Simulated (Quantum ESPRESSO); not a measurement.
# Quantum ESPRESSO run on Al2Te3 (R3, 10 atoms in the cell): self-consistent single point

Method of the run: PBEsol, GBRV 1.5 ultrasoft (PBESOL) pseudopotentials (plane waves; Quantum ESPRESSO 7.5).

Input as run:

```fortran
&control
    calculation = 'scf',
    prefix = 'Al2Te3',
    outdir = './tmp',
    pseudo_dir = './',
    tprnfor = .true.,
    tstress = .true.,
/
&system
    ibrav = 5,
    A = 8.34981340,
    cosAB = 0.6153468622,
    nat = 10,
    ntyp = 2,
    ecutwfc = 40,
    ecutrho = 200,
    occupations = 'smearing',
    smearing = 'gaussian',
    degauss = 0.0036749,
/
&electrons
    conv_thr = 1.0d-10,
/
ATOMIC_SPECIES
Al    26.9815  al_pbesol_v1.uspp.F.UPF
Te   127.6000  te_pbesol_v1.uspp.F.UPF
ATOMIC_POSITIONS crystal
Al    0.50395000    0.85401000    0.17693000
Al    0.17693000    0.50395000    0.85401000
Al    0.85401000    0.17693000    0.50395000
Al    0.62950000    0.62950000    0.62950000
Te    0.61366000    0.98812000    0.28528000
Te    0.28528000    0.61366000    0.98812000
Te    0.98812000    0.28528000    0.61366000
Te    0.78762300    0.78762300    0.78762300
Te    0.46037000    0.46037000    0.46037000
Te    0.11721700    0.11721700    0.11721700
K_POINTS automatic
3 3 3  0 0 0
```

Output, abridged:

```
     G-vector sticks info
     --------------------
     sticks:   dense  smooth     PW     G-vecs:    dense   smooth      PW
     Sum        3133    2495    693               107845    77161   11357

     bravais-lattice index     =            5
     lattice parameter (alat)  =      15.7789  a.u.
     unit-cell volume          =    2256.9200 (a.u.)^3
     number of atoms/cell      =           10
     number of atomic types    =            2
     number of electrons       =        48.00
     number of Kohn-Sham states=           29
     kinetic-energy cutoff     =      40.0000  Ry
     charge density cutoff     =     200.0000  Ry
     scf convergence threshold =      1.0E-10
     mixing beta               =       0.7000
     number of iterations used =            8  plain     mixing
     Exchange-correlation= SLA  PW   PSX  PSC
                           (   1   4  10   8   0   0   0)

     crystal axes: (cart. coord. in units of alat)
               a(1) = (   0.438551  -0.253197   0.862302 )
               a(2) = (   0.000000   0.506395   0.862302 )
               a(3) = (  -0.438551  -0.253197   0.862302 )

     reciprocal axes: (cart. coord. in units 2 pi/alat)
               b(1) = (  1.140119 -0.658248  0.386562 )
               b(2) = (  0.000000  1.316497  0.386562 )
               b(3) = ( -1.140119 -0.658248  0.386562 )

     ./al_pbesol_v1.uspp.F.UPF
     Pseudo is Ultrasoft + core correction, Zval =  3.0
     Using radial grid of  893 points,  3 beta functions with:
     Q(r) pseudized with  8 coefficients,  rinner =    0.900   0.900   0.900
                                                       0.900   0.900

     ./te_pbesol_v1.uspp.F.UPF
     Pseudo is Ultrasoft + core correction, Zval =  6.0
     Using radial grid of  891 points,  5 beta functions with:
     Q(r) pseudized with  6 coefficients,  rinner =    1.800   1.800   1.800
                                                       1.800   1.800

     atomic species   valence    mass     pseudopotential
     Al                3.00    26.98150     Al( 1.00)
     Te                6.00   127.60000     Te( 1.00)

      3 Sym. Ops. (no inversion) found

   Cartesian axes

     site n.     atom                  positions (alat units)
         1        Al     tau(   1) = (   0.1434148   0.2600690   1.3235386  )
         2        Al     tau(   2) = (  -0.2969338  -0.0058337   1.3235386  )
         3        Al     tau(   3) = (   0.1535190  -0.2542354   1.3235386  )
         4        Al     tau(   4) = (   0.0000000  -0.0000000   1.6284571  )
         5        Te     tau(   5) = (   0.1440112   0.2727694   1.6272154  )
         6        Te     tau(   6) = (  -0.3082309  -0.0116673   1.6272154  )
         7        Te     tau(   7) = (   0.1642196  -0.2611021   1.6272154  )
         8        Te     tau(   8) = (   0.0000000  -0.0000000   2.0375064  )
         9        Te     tau(   9) = (   0.0000000  -0.0000000   1.1909338  )
        10        Te     tau(  10) = (   0.0000000  -0.0000000   0.3032293  )

     number of k points=     6  Gaussian smearing, width (Ry)=  0.0037
                       cart. coord. in units 2pi/alat
        k(    1) = (   0.0000000   0.0000000   0.0000000), wk =   0.0740741
        k(    2) = (  -0.3800398  -0.2194161   0.1288541), wk =   0.4444444
        k(    3) = (  -0.3800398   0.2194161   0.2577081), wk =   0.4444444
        k(    4) = (   0.3800398   0.6582483   0.0000000), wk =   0.4444444
        k(    5) = (   0.0000000   0.0000000   0.3865622), wk =   0.1481481
        k(    6) = (   0.7600796   0.4388322   0.1288541), wk =   0.4444444

     Dense  grid:   107845 G-vectors     FFT dimensions: (  72,  72,  72)

     Smooth grid:    77161 G-vectors     FFT dimensions: (  64,  64,  64)

     Initial potential from superposition of free atoms

     starting charge      47.9894, renormalised to      48.0000

     Self-consistent Calculation

     iteration #  1     ecut=    40.00 Ry     beta= 0.70
     Davidson diagonalization with overlap
     ethr =  1.00E-02,  avg # of iterations =  2.2

     Threshold (ethr) on eigenvalues was too large:
     Diagonalizing with lowered threshold

     Davidson diagonalization with overlap
     ethr =  4.35E-04,  avg # of iterations =  2.0

     total energy              =    -185.43726887 Ry
     estimated scf accuracy    <       0.20890354 Ry

     iteration #  2     ecut=    40.00 Ry     beta= 0.70
     Davidson diagonalization with overlap
     ethr =  4.35E-04,  avg # of iterations =  4.5

     total energy              =    -185.46217778 Ry
     estimated scf accuracy    <       0.08345751 Ry

     iteration #  3     ecut=    40.00 Ry     beta= 0.70
     Davidson diagonalization with overlap
     ethr =  1.74E-04,  avg # of iterations =  3.0

     total energy              =    -185.48652320 Ry
     estimated scf accuracy    <       0.01064244 Ry

   [... 7 blocks of this kind left out ...]

     iteration # 11     ecut=    40.00 Ry     beta= 0.70
     Davidson diagonalization with overlap
     ethr =  1.60E-11,  avg # of iterations =  3.0

     negative rho (up, down):  7.105E-07 0.000E+00

     total energy              =    -185.48855638 Ry
     estimated scf accuracy    <          2.2E-09 Ry

     iteration # 12     ecut=    40.00 Ry     beta= 0.70
     Davidson diagonalization with overlap
     ethr =  4.53E-12,  avg # of iterations =  2.0

     negative rho (up, down):  7.103E-07 0.000E+00

     End of self-consistent calculation

          k = 0.0000 0.0000 0.0000 (  9609 PWs)   bands (ev):

    -8.2092  -7.1251  -7.0521  -6.8473  -6.3015  -6.3015  -1.8699  -1.8699
    -1.3698  -0.8288  -0.1986  -0.1986   1.0572   1.2492   1.2492   1.7239
     1.7239   2.1210   2.3758   2.3758   2.8925   3.0973   4.0625   4.0625
     4.6747   6.0160   6.2112   6.2113   6.4871

          k =-0.3800-0.2194 0.1289 (  9648 PWs)   bands (ev):

    -7.9568  -7.3809  -7.1877  -6.7224  -6.4228  -6.3524  -2.0330  -1.5409
    -1.1684  -0.7257   0.3887   0.5955   0.7108   0.8597   1.2006   1.6402
     1.7484   1.9240   2.0694   2.3001   2.6596   3.0917   3.2322   3.8612
     5.3803   5.6222   5.9816   6.3121   6.7179

   [... 4 blocks of this kind left out ...]

     the Fermi energy is     4.3529 ev

!    total energy              =    -185.48855638 Ry
     estimated scf accuracy    <          1.9E-11 Ry
     smearing contrib. (-TS)   =      -0.00000000 Ry
     internal energy E=F+TS    =    -185.48855638 Ry

     The total energy is F=E-TS. E is the sum of the following terms:
     one-electron contribution =      15.12583048 Ry
     hartree contribution      =      11.33160229 Ry
     xc contribution           =    -102.72380075 Ry
     ewald contribution        =    -109.22218840 Ry

     convergence has been achieved in  12 iterations

     negative rho (up, down):  7.103E-07 0.000E+00

     Forces acting on atoms (cartesian axes, Ry/au):

     atom    1 type  1   force =    -0.00028705    0.00000393   -0.00007338
     atom    2 type  1   force =     0.00014012   -0.00025056   -0.00007338
     atom    3 type  1   force =     0.00014693    0.00024663   -0.00007338
     atom    4 type  1   force =     0.00000000    0.00000000   -0.00073428
     atom    5 type  2   force =     0.00208277    0.00098273    0.00031746
     atom    6 type  2   force =    -0.00189246    0.00131237    0.00031746
     atom    7 type  2   force =    -0.00019032   -0.00229510    0.00031746
     atom    8 type  2   force =    -0.00000000   -0.00000000    0.00001634
     atom    9 type  2   force =     0.00000000    0.00000000   -0.00296889
     atom   10 type  2   force =     0.00000000    0.00000000    0.00295457

     Total force =     0.005879     Total SCF correction =     0.000004

     negative rho (up, down):  7.103E-07 0.000E+00
          total   stress  (Ry/bohr**3)                   (kbar)     P=      -15.18
  -0.00010679   0.00000000   0.00000000          -15.71        0.00        0.00
  -0.00000000  -0.00010679  -0.00000000           -0.00      -15.71       -0.00
   0.00000000  -0.00000000  -0.00009591            0.00       -0.00      -14.11

   JOB DONE.
```

The run converged in 12 iterations.

The starting cell comes from a database of computed structures (which also holds hypothetical and non-ambient phases and stackings), without a prior relaxation at this level.

Cost on one core of a shared machine: roughly 2 min.
